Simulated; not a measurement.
Consider InP in the zinc blende structure (space group F-43m, No. 216).

```xyz
2
Lattice="0.0000 2.9535 2.9535 2.9535 0.0000 2.9535 2.9535 2.9535 0.0000" Properties=species:S:1:pos:R:3 pbc="T T T"
P      4.4303     4.4303     4.4303
In     0.0000     0.0000     0.0000
```

The other end (x = 1) is InAs in the zinc blende structure (space group F-43m, No. 216): 28.50 Å³/atom, gap 0.08 eV.

The values are results of r2SCAN, PAW, 500 eV (no spin-orbit coupling), not measurements.

As replaces a fraction x of P; each row is one arrangement (x, atoms in the cell, starting space group or random), fully relaxed.

One change was made to it. Results:

The band gap falls by 0.53 eV (1.03 eV → 0.50 eV); the mean first-shell distances comes out as P–In 2.568 Å (end compound 2.558 Å), As–In 2.635 Å (end compound 2.645 Å).

Task: What was done to the base?
A) x(As) = 0.75, 8 atoms, Cm
B) x(As) = 0.667, 6 atoms, P3m1
C) x(As) = 0.25, 8 atoms, P-4m2
D) x(As) = 0.25, 8 atoms, Pmm2
E) x(As) = 0.5, 8 atoms, Pmn2_1

Result: E, x(As) = 0.5, 8 atoms, Pmn2_1. For comparison, the band gap in the other runs: x(As) = 0.75, 8 atoms, Cm gives 0.28 eV; x(As) = 0.25, 8 atoms, Pmm2 gives 0.75 eV; x(As) = 0.667, 6 atoms, P3m1 gives 0.33 eV; x(As) = 0.25, 8 atoms, P-4m2 gives 0.76 eV.

Each cell is one ordered arrangement of few atoms, which overstates ordering effects compared with a random alloy. Whether these cells are dynamically stable was not tested. The zero or small gap of InAs and In4As3P can change with the level of theory.
